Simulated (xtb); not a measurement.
xtb 6.7.1, GFN2-xTB: V(NtBu)(OMe)2(NEt2) (CC[N](CC)[V](=[N]C(C)(C)C)([O]C)[O]C), 40 atoms. The geometry is a generated start, not checked to be a minimum at this level.

* **method**: GFN2-xTB
* **--acc**: 1 (default)
* **--etemp (K)**: 300 (default)
* **detailed input (--input)**: none: ANC optimiser, Lindh (1995) Hessian, microcycle=20, maxdispl=1.0, hlow=0.01 (default)
* **basis functions**: 91
* **valence electrons**: 92

Charge 0 and multiplicity 1 are set for this test and not shown to be the ground state.

The structure is relaxed from this start with --opt LEVEL for the levels crude, sloppy, loose, lax, normal, tight, vtight, extreme, once each. Up to the end of the extreme run atoms move by at most 0.48 Å along an axis.

Task: Choose the cheapest level whose final energy lies within 1 meV of that of extreme.

Result: tight: 38 cycles against 94, ending 0.49 meV above.

| level | cycles | energy above the extreme run (meV) | gradient norm (eV/Å) |
|---|---|---|---|
| crude | 1 | 15 | 0.087 |
| sloppy | 1 | 15 | 0.087 |
| loose | 1 | 15 | 0.087 |
| lax | 1 | 15 | 0.087 |
| normal | 22 | 2.1 | 0.025 |
| tight | 38 | 0.49 | 0.012 |
| vtight | 73 | 0.086 | 0.0051 |
| extreme | 94 | — | 0.0016 |
